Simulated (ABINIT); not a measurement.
Worked example: self-consistent single point of BP (R3m, 2 atoms in the cell) in ABINIT.

Method: PBE, norm-conserving pseudopotentials (PseudoDojo nc-sr-05 PBE standard) (plane waves; ABINIT).

The change in words: lattice scaled by 0.98; ngkpt: 7 7 7 → 5 5 5. Reference geometry:
```yaml
crystal:
  lattice:
    - [0.00000, 2.28135, 2.28135]
    - [2.28135, 0.00000, 2.28135]
    - [2.28135, 2.28135, 0.00000]
  atoms:
    - { symbol: B, position: [0.00633, 0.00633, 0.00633] }
    - { symbol: P, position: [0.25000, 0.25000, 0.25000] }
```

Reference input (self-consistent single point, DFT, PBE, plane waves, norm-conserving pseudopotentials (PseudoDojo nc-sr-05 PBE standard)): pseudos = [B.upf, P.upf]; ecut = 38 Ha; ixc = 11; occopt = 3; tsmear = 0.00183747 Ha; ngkpt = 7 7 7; nshiftk = 1; shiftk = 0 0 0; potentials = PseudoDojo nc-sr-05 PBE standard; nband = 9; kptopt = 1; nstep = 80. This run's input differs from it in these lines:

```diff
@@ -3,3 +3,3 @@
 pseudos "B.upf, P.upf"
-acell 6.0968538404 6.0968538404 6.0968538404
+acell 5.9749167635 5.9749167635 5.9749167635
 rprim
@@ -7,3 +7,3 @@
          0.7071067812    0.0000000000    0.7071067812
-         0.7071067812    0.7071067812    0.0000000000
+         0.7071067812    0.7071067812   -0.0000000000
 natom 2
@@ -21,3 +21,3 @@
 kptopt 1
-ngkpt 7 7 7
+ngkpt 5 5 5
 nshiftk 1
```

Log, with long lists cut:

```
--- !BeginCycle
solver: {iscf: 7, nstep: 80, nline: 4, wfoptalg: 0, }
tolerances: {toldfe: 1.00E-09, }
...

     iter   Etot(hartree)      deltaE(h)  residm     vres2
 ETOT  1  -9.8622421104031    -9.862E+00 4.375E-02 1.507E+02
 ETOT  2  -9.8879160314168    -2.567E-02 6.251E-03 2.866E+01
 ETOT  3  -9.8926901776924    -4.774E-03 1.145E-02 1.834E-01
 ETOT  4  -9.8927170578933    -2.688E-05 1.319E-03 3.049E-03
 ETOT  5  -9.8927172279088    -1.700E-07 1.197E-03 6.196E-05
 ETOT  6  -9.8927172309392    -3.030E-09 2.575E-04 8.931E-07
 ETOT  7  -9.8927172309781    -3.893E-11 2.192E-04 2.931E-08
 ETOT  8  -9.8927172309793    -1.167E-12 1.517E-04 5.920E-10
 At SCF step    8, etot is converged :
  for the second time, diff in etot=  1.167E-12 < toldfe=  1.000E-09

 Cartesian components of stress tensor (hartree/bohr^3)
  sigma(1 1)= -3.26575240E-04  sigma(3 2)= -6.94099640E-05
  sigma(2 2)= -3.26575240E-04  sigma(3 1)= -6.94099640E-05
  sigma(3 3)= -3.26575240E-04  sigma(2 1)= -6.94099640E-05

 ----iterations are completed or convergence reached----

 reduced coordinates (array xred) for    2 atoms
       0.006327000000      0.006327000000      0.006327000000
       0.250000000000      0.250000000000      0.250000000000
 cartesian forces (eV/Angstrom) at end:
    1     -0.64953708440423    -0.64953708440423    -0.64953708440423
    2      0.64953708440423     0.64953708440423     0.64953708440423
 frms,max,avg= 6.4953708E-01 6.4953708E-01  -3.440E-10 -3.440E-10 -3.440E-10 e/A
   [... lines left out ...]
 Fermi (or HOMO) energy (hartree) =   0.31141   Average Vxc (hartree)=  -0.40629
   [... lines left out ...]
total_energy        : -9.89271723097926E+00
total_energy_eV     : -2.69194525990613E+02
band_energy         :  3.34576019209056E-01
...

-Cartesian components of stress tensor (GPa)         [Pressure=  9.6082E+00 GPa]
- sigma(1 1)= -9.60817367E+00  sigma(3 2)= -2.04211130E+00
- sigma(2 2)= -9.60817367E+00  sigma(3 1)= -2.04211130E+00
- sigma(3 3)= -9.60817367E+00  sigma(2 1)= -2.04211130E+00

 Calculation completed.
```

The run converged in 8 iterations. Against the reference run the free energy goes up by 40.7 meV/atom, the pressure goes from -1.35 to 9.61 GPa, the largest force goes from 1.005 to 1.125 eV/Å and the gap on the mesh goes from 1.033 to 0.943 eV. The lattice and the k-mesh changed together, so these differences are not the effect of compression alone: the coarser 5 5 5 mesh also shifts the energy, and the gap on the mesh depends on which k-points are sampled.

The starting cell has typed, rounded lattice constants, without a prior relaxation at this level. Its lattice was rescaled by up to half a per cent. One atom was moved a little off its site on purpose. For this run, on top of that: lattice scaled by 0.98. With a pressure of about 10 GPa the cell is away from its equilibrium volume at this level. Forces in this geometry exceed 1 eV/Å.
